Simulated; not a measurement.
The reference is KI in the rock salt structure (space group Fm-3m, No. 225).

```xyz
2
Lattice="0.0000 3.5912 3.5912 3.5912 0.0000 3.5912 3.5912 3.5912 0.0000" Properties=species:S:1:pos:R:3 pbc="T T T"
K      0.0000     0.0000     0.0000
I      3.5912     3.5912     3.5912
```

Cartesian axes are those of the cell as printed.

All numbers come from PBE, no spin-orbit coupling.

It is then changed as follows: uniaxial strain ε_zz = +1.00 %, all other strain components held at zero; the atoms relax in the strained cell.

Task: Estimate the effect on the energy relative to the base.

Result: The energy rises by 0.3 meV/atom.

Task: Estimate the effect on the stress.

Result: The stress (xx, yy, zz, yz, xz, xy; compression positive) is (-0.04, -0.04, -0.22, 0.00, 0.00, 0.00) GPa.

No phonon test of stability was made.
